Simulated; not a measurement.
Amorphous Hf18O35H, 54 atoms at 9.07 g/cm³, one PBE-relaxed geometry, zone centre. Methods: PBE, scalar-relativistic without spin-orbit coupling; r2SCAN, scalar-relativistic without spin-orbit coupling; HSE06, scalar-relativistic without spin-orbit coupling. Plane waves to 420 eV (r2SCAN 500 eV); exact exchange is cut at the cell's faces. The usual formal charges leave 3 electrons over, so the level spacing at the Fermi energy parts defect or band states and needn't be the band gap. In the spin-polarised cell the level spacing at the Fermi energy can part levels of unlike spin. The spacing shifts with the k-mesh, so it is a value of this cell and mesh.

Preparation: random packing, a CHGNet melt and quench, and a DFT relaxation. O atoms were pushed apart under 1.9 Å during the dynamics, to hinder bonds among them. The hot cell started wider than the set density and was brought back towards it in steps. It is the lowest in DFT energy of 2 quenches. It is a model cell: composition and starting density were chosen by hand, and all elements were melted together. No dispersion term was used. Its density started from a set value of 9.07 and ended at 9.07 g/cm³. The quench (nominally 500 K/ps over its main leg) was far faster than any real one, so the model tends to hold more defects than a real film. One small periodic cell is one sample of the glass; other quenches scatter about these values. The volume was held where the preparation left it, at a PBE pressure of 0.1 GPa. Stress components on the final sampling reach 4.0 GPa. On a 2×2×2 Γ-centred mesh force components of up to 0.23 eV/Å stay, since the relaxation ran on the zone centre alone. Cycles of charging lowered its energy after that relaxation.

The relaxation ran on the zone centre alone. At PBE the level spacing at the Fermi energy is 0.25 eV on a 2×2×2 Γ-centred mesh, and the spacing at the zone centre alone 0.36 eV.

Problem. What zone-centre spacing does r2SCAN give, roughly?

Solution. 0.56 eV (+0.20 eV against PBE).

Problem. What zone-centre spacing does HSE06 give, roughly?

Solution. 0.98 eV (+0.62 eV against PBE).

The highest filled and the lowest empty state spread over these numbers of atoms (participation numbers): PBE: 12.8 and 15.8; r2SCAN: 11.9 and 16.8; HSE06: 11.6 and 16.6.
